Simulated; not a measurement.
Step 5 of the relaxation of O interstitial in TaAs (I4_1md), charge 0: positions (Å) and forces (eV/Å). Computed with PBE, PAW (plane waves to 420 eV). 4×4×3 shifted k-points, no spin polarisation. The relaxation began from host sites. No random moves were made, so the site's symmetry is held. Other starts of this defect can end lower.

```
73
Lattice="10.3889 0.0000 0.0000 0.0000 10.3889 0.0000 0.0000 0.0000 11.7340" Properties=species:S:1:pos:R:3:forces:R:3 pbc="T T T"
Ta     0.0000    -0.0016     5.8741    0.0000   -0.0546   -0.0273
Ta     0.0000     1.6626     8.7244    0.0000   -0.0278   -0.2691
Ta     1.7531    -0.0092     2.9795    0.0727   -0.0009    0.0667
Ta     1.7212     1.6617     0.0435   -0.0357    0.0145    0.1765
As     0.0000    -0.0869     1.1104    0.0000   -0.2222    0.0052
As     0.0000     1.7324     3.9086    0.0000   -0.0163    0.0260
As     1.8614    -0.0992     9.7000   -0.0517   -0.0013    0.0255
As     1.7380     1.7373     6.8165    0.0440   -0.0091   -0.0574
Ta     0.0000     3.4801     5.8520    0.0000   -0.0428    0.0323
Ta     0.0000     5.1822     8.8029    0.0000   -0.0754    0.0307
Ta     1.7418     3.4583     2.9329    0.0178   -0.0026    0.0442
Ta     1.7263     5.1864     0.0005   -0.0418   -0.0761   -0.0101
As     0.0000     3.4707     0.9985    0.0000    0.0380    0.1851
As     0.0000     5.1942     3.8929    0.0000    0.0157   -0.0142
As     1.7499     3.4624     9.7588    0.1595    0.0202   -0.0956
As     1.7302     5.1928     6.8319    0.0109   -0.0005    0.0087
Ta     0.0000     6.9197     5.8691    0.0000   -0.0349   -0.0036
Ta     0.0000     8.6524     8.7971    0.0000    0.0484    0.0396
Ta     1.7321     6.9261     2.9368   -0.0033   -0.0071    0.0011
Ta     1.7343     8.6583     0.0063   -0.0765    0.0063    0.0040
As     0.0000     6.9235     0.9642    0.0000   -0.0461    0.0074
As     0.0000     8.6477     3.9170    0.0000   -0.0296    0.0579
As     1.7324     6.9189     9.7683   -0.0135   -0.0297   -0.0021
As     1.7349     8.6487     6.8285    0.0068   -0.0326   -0.0038
Ta     3.4627    -0.0041     5.8604    0.0131   -0.0057   -0.0211
Ta     3.4679     1.7317     8.7988   -0.0378   -0.0013    0.0051
Ta     5.1944    -0.0021     2.9487    0.0000   -0.0345    0.0422
Ta     5.1944     1.7234     0.0086    0.0000   -0.0408    0.0198
As     3.4687    -0.0109     0.9854    0.0247   -0.0812    0.0172
As     3.4725     1.7370     3.9059    0.0321    0.0102    0.0071
As     5.1944    -0.0081     9.7637    0.0000   -0.0445   -0.0104
As     5.1944     1.7300     6.8270    0.0000   -0.0104   -0.0129
Ta     3.4664     3.4677     5.8672    0.0156    0.0183   -0.0206
Ta     3.4623     5.1881     8.8045   -0.0152   -0.0314   -0.0060
Ta     5.1944     3.4700     2.9397    0.0000    0.0102   -0.0082
Ta     5.1944     5.1901     0.0118    0.0000   -0.0458    0.0073
As     3.4684     3.4647     0.9652   -0.0667   -0.0856   -0.0216
As     3.4621     5.1944     3.8987   -0.0066   -0.0048   -0.0111
As     5.1944     3.4578     9.7704    0.0000   -0.0277    0.0370
As     5.1944     5.1940     6.8343    0.0000   -0.0072    0.0018
Ta     3.4626     6.9201     5.8650   -0.0110   -0.0264   -0.0108
Ta     3.5014     8.6118     8.7774    0.0681   -0.1894   -0.0582
Ta     5.1944     6.9218     2.9320    0.0000   -0.0286   -0.0284
Ta     5.1944     8.6492     0.0014    0.0000   -0.0373    0.0265
As     3.4615     6.9207     0.9682   -0.0267   -0.0126   -0.0105
As     3.4708     8.6483     3.9045    0.0179   -0.0415    0.0056
As     5.1944     6.9018     9.7820    0.0000   -0.0588    0.0603
As     5.1944     8.6572     6.8055    0.0000   -0.0225   -0.0771
Ta     6.9262    -0.0041     5.8604   -0.0131   -0.0057   -0.0211
Ta     6.9210     1.7317     8.7988    0.0378   -0.0013    0.0051
Ta     8.6358    -0.0092     2.9795   -0.0727   -0.0009    0.0667
Ta     8.6677     1.6617     0.0435    0.0357    0.0145    0.1765
As     6.9202    -0.0109     0.9854   -0.0247   -0.0812    0.0172
As     6.9163     1.7370     3.9059   -0.0321    0.0102    0.0071
As     8.5275    -0.0992     9.7000    0.0517   -0.0013    0.0255
As     8.6509     1.7373     6.8165   -0.0440   -0.0091   -0.0574
Ta     6.9225     3.4677     5.8672   -0.0156    0.0183   -0.0206
Ta     6.9266     5.1881     8.8045    0.0152   -0.0314   -0.0060
Ta     8.6471     3.4583     2.9329   -0.0178   -0.0026    0.0442
Ta     8.6626     5.1864     0.0005    0.0418   -0.0761   -0.0101
As     6.9205     3.4647     0.9652    0.0667   -0.0856   -0.0216
As     6.9268     5.1944     3.8987    0.0066   -0.0048   -0.0111
As     8.6390     3.4624     9.7588   -0.1595    0.0202   -0.0956
As     8.6587     5.1928     6.8319   -0.0109   -0.0005    0.0087
Ta     6.9263     6.9201     5.8650    0.0110   -0.0264   -0.0108
Ta     6.8875     8.6118     8.7774   -0.0681   -0.1894   -0.0582
Ta     8.6568     6.9261     2.9368    0.0033   -0.0071    0.0011
Ta     8.6546     8.6583     0.0063    0.0765    0.0063    0.0040
As     6.9274     6.9207     0.9682    0.0267   -0.0126   -0.0105
As     6.9181     8.6483     3.9045   -0.0179   -0.0415    0.0056
As     8.6565     6.9189     9.7683    0.0135   -0.0297   -0.0021
As     8.6540     8.6487     6.8285   -0.0068   -0.0326   -0.0038
O      0.0000     1.2700    10.6917    0.0000    1.9364   -0.1939
```

The cell's energy here lies 0.50 eV above the relaxed end, reached after 9 steps.
